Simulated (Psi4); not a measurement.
Psi4 1.11, M06-2X/def2-svp: C[Si](C)(O)SB(O)O, 17 atoms. The geometry is a generated start, not checked to be a minimum at this level.

task: gradient
method: m06-2x
basis: def2-svp
memory: 7 GB
scf_type: df (default)
guess: auto, which took SAD (default)
diis_max_vecs: 10 (default)
scf_initial_accelerator: adiis (default)
e_convergence: 1e-08 (default)
d_convergence: 1e-08 (default)
basis functions (reference run): 165
grid points (reference run): 3050616

```xyz
17

Si    -0.6748    -0.1217    -0.4403
C     -0.9881     1.6552     0.1342
C     -2.2521    -1.1792    -0.5084
O      0.0354     0.0154    -1.9002
S      0.6178    -1.2723     0.8963
B      2.1258    -0.2765     0.9150
O      2.1280     0.9204     0.2845
O      3.2553    -0.6962     1.5343
H     -1.6667     2.1551    -0.5490
H     -1.4284     1.6819     1.1259
H     -0.0604     2.2164     0.1591
H     -3.0104    -0.6829    -1.1068
H     -2.0609    -2.1527    -0.9530
H     -2.6649    -1.3504     0.4803
H      0.4437    -0.7303    -2.3349
H      2.9709     1.3755     0.3113
H      3.2299    -1.5577     1.9517
```

The reference run has dft_radial_points = 200, dft_spherical_points = 974, dft_pruning_scheme = none (default); it is not itself proven converged. Each setting ran once; only counts and results are compared.

Settings tried, all else as in the reference:
- dft_radial_points = 99, dft_spherical_points = 590, dft_pruning_scheme = robust
- dft_radial_points = 75 (default), dft_spherical_points = 302 (default), dft_pruning_scheme = treutler
- dft_radial_points = 75 (default), dft_spherical_points = 302 (default), dft_pruning_scheme = robust
- dft_radial_points = 99, dft_spherical_points = 590
- dft_radial_points = 99, dft_spherical_points = 590, dft_pruning_scheme = treutler
- dft_radial_points = 150, dft_spherical_points = 770
- dft_radial_points = 50, dft_spherical_points = 194
- dft_radial_points = 25, dft_spherical_points = 50
- dft_radial_points = 35, dft_spherical_points = 110
- dft_radial_points = 75 (default), dft_spherical_points = 434
- dft_radial_points = 75 (default), dft_spherical_points = 302 (default)

### Question
Sort the settings: which keep to the reference within 1.0 meV/atom in energy, 10 meV/Å in forces (largest component), and which don't?

### Answer
Within it: dft_radial_points = 150, dft_spherical_points = 770; dft_radial_points = 99, dft_spherical_points = 590, dft_pruning_scheme = robust; dft_radial_points = 99, dft_spherical_points = 590. At the edge (between 0.75 and 1.33 times the tolerance): dft_radial_points = 75 (default), dft_spherical_points = 434. Outside: dft_radial_points = 75 (default), dft_spherical_points = 302 (default); dft_radial_points = 75 (default), dft_spherical_points = 302 (default), dft_pruning_scheme = robust; dft_radial_points = 99, dft_spherical_points = 590, dft_pruning_scheme = treutler; dft_radial_points = 75 (default), dft_spherical_points = 302 (default), dft_pruning_scheme = treutler; dft_radial_points = 35, dft_spherical_points = 110; dft_radial_points = 50, dft_spherical_points = 194; dft_radial_points = 25, dft_spherical_points = 50.

| setting | grid points | energy against the reference | difference in forces (largest component) |
|---|---|---|---|
| the reference | 3050616 | — | — |
| dft_radial_points = 150, dft_spherical_points = 770 | 1819673 | +0.0043 meV/atom | 1.0 meV/Å |
| dft_radial_points = 99, dft_spherical_points = 590, dft_pruning_scheme = robust | 642954 | −0.010 meV/atom | 3.8 meV/Å |
| dft_radial_points = 99, dft_spherical_points = 590 | 924438 | −0.010 meV/atom | 3.8 meV/Å |
| dft_radial_points = 75 (default), dft_spherical_points = 434 | 517491 | +0.024 meV/atom | 7.5 meV/Å |
| dft_radial_points = 75 (default), dft_spherical_points = 302 (default) | 360390 | +0.075 meV/atom | 18 meV/Å |
| dft_radial_points = 75 (default), dft_spherical_points = 302 (default), dft_pruning_scheme = robust | 245950 | +0.100 meV/atom | 19 meV/Å |
| dft_radial_points = 99, dft_spherical_points = 590, dft_pruning_scheme = treutler | 476082 | −0.72 meV/atom | 50 meV/Å |
| dft_radial_points = 75 (default), dft_spherical_points = 302 (default), dft_pruning_scheme = treutler | 196582 | −0.59 meV/atom | 61 meV/Å |
| dft_radial_points = 35, dft_spherical_points = 110 | 62552 | +3.1 meV/atom | 360 meV/Å |
| dft_radial_points = 50, dft_spherical_points = 194 | 156930 | −6.9 meV/atom | 740 meV/Å |
| dft_radial_points = 25, dft_spherical_points = 50 | 20374 | −71 meV/atom | 2100 meV/Å |

Total energies are compared; such shifts often cancel in part in energy differences. The gradients leave out the derivatives of the grid weights. The tolerance is a choice made for this comparison.
